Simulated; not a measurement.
An H-capped GaP nanowire along [111], 14 atoms a period besides the caps, stretched and compressed along its axis from its relaxed period of 9.527 Å, atoms relaxed at each length.

Computed with PBE (plane waves to 420 eV, PAW). Mesh 1×1×4. No spin polarisation. Periodic along z alone, with about 11 Å of vacuum beside it. An idealised model, cut from the bulk lattice. Symmetry and one short period hold its shape; lower forms weren't sought. Buckling under compression is shut out by symmetry and the short period. Energies are free energies at a Fermi–Dirac width of 0.02 eV, from the unstrained cell.

```tsv
strain (%)	energy (meV a period)	axial force (nN)	PBE gap (eV)
-3.0	+44	-0.49	3.73
-1.5	…	…	…
0.0	0	-0.01	3.68
+1.5	…	…	…
+3.0	+39	+0.45	3.63
+6.0	+159	+0.90	3.52
```

### Question
Complete the blanks.

### Answer

- +1.5, energy (meV a period): +9
- +1.5, axial force (nN): +0.22
- +1.5, PBE gap (eV): 3.66
- -1.5, energy (meV a period): +11
- -1.5, axial force (nN): -0.24
- -1.5, PBE gap (eV): 3.70
